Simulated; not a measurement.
A 64-atom cell of C on the Si site in ordered Si7Ge alloy, charge 0, off equilibrium (a step of a relaxation). Level of theory: PBE, PAW (plane waves to 420 eV). 2×2×2 shifted k-points, no spin polarisation. The relaxation began from host sites, with small random moves.

```
64
Lattice="11.002 0.000 0.000 0.000 11.002 0.000 0.000 0.000 11.002" Properties=species:S:1:pos:R:3 pbc="T T T"
Ge    -0.035    -0.030    -0.039
C      0.051     2.731     2.726
Si     1.363     1.357     1.352
Si     1.351     4.076     4.081
Si     2.739     0.043     2.791
Si     2.704     2.713    -0.002
Si     4.107     1.383     4.109
Si     4.115     4.117     1.389
Ge    -0.001     0.022     5.445
Si    -0.003     2.757     8.257
Si     1.393     1.386     6.886
Si     1.392     4.114     9.603
Si     2.747    -0.003     8.244
Si     2.765     2.772     5.555
Si     4.109     1.397     9.604
Si     4.115     4.116     6.889
Ge    -0.026     5.489    -0.053
Si    -0.004     8.252     2.743
Si     1.398     6.899     1.393
Si     1.390     9.618     4.104
Si     2.800     5.534     2.759
Si     2.758     8.246    -0.001
Si     4.114     6.900     4.112
Si     4.101     9.608     1.390
Ge     0.018     5.483     5.447
Si    -0.008     8.253     8.255
Si     1.383     6.893     6.890
Si     1.391     9.611     9.602
Si     2.755     5.497     8.245
Si     2.752     8.260     5.497
Si     4.103     6.890     9.616
Si     4.109     9.616     6.900
Ge     5.503    -0.004     0.008
Si     5.507     2.749     2.744
Si     6.894     1.397     1.398
Si     6.901     4.109     4.107
Si     8.268     0.028     2.801
Si     8.287     2.702     0.001
Si     9.607     1.383     4.050
Si     9.594     4.157     1.425
Ge     5.495     0.004     5.495
Si     5.496     2.748     8.245
Si     6.902     1.390     6.892
Si     6.887     4.104     9.615
Si     8.245     0.005     8.249
Si     8.257     2.768     5.444
Si     9.612     1.384     9.607
Si     9.613     4.112     6.884
Ge     5.505     5.507     0.006
Si     5.493     8.254     2.748
Si     6.885     6.894     1.386
Si     6.901     9.608     4.107
Si     8.257     5.451     2.718
Si     8.251     8.243     0.003
Si     9.609     6.888     4.117
Si     9.617     9.604     1.394
Ge     5.506     5.506     5.507
Si     5.493     8.256     8.251
Si     6.888     6.885     6.896
Si     6.895     9.603     9.614
Si     8.259     5.506     8.255
Si     8.254     8.250     5.493
Si     9.603     6.889     9.608
Si     9.618     9.610     6.898
```

Task: Which atoms (counted from 1) feel the largest forces, and how much energy is released by the end of this relaxation?

Result: 
| atom | Fx | Fy | Fz | size (eV/Å) |
|---|---|---|---|---|
| Si40 | 1.83 | -2.17 | 0.15 | 2.84 |
| Si39 | 1.79 | 1.85 | -0.61 | 2.64 |
| Si3 | -1.25 | 1.25 | 1.60 | 2.38 |
| Si4 | -0.47 | -1.31 | -1.41 | 1.98 |
| Si53 | -0.39 | 0.98 | 0.74 | 1.29 |
| Si37 | -0.38 | -0.55 | -0.99 | 1.19 |
Relaxation lowers the energy by 2.12 eV.
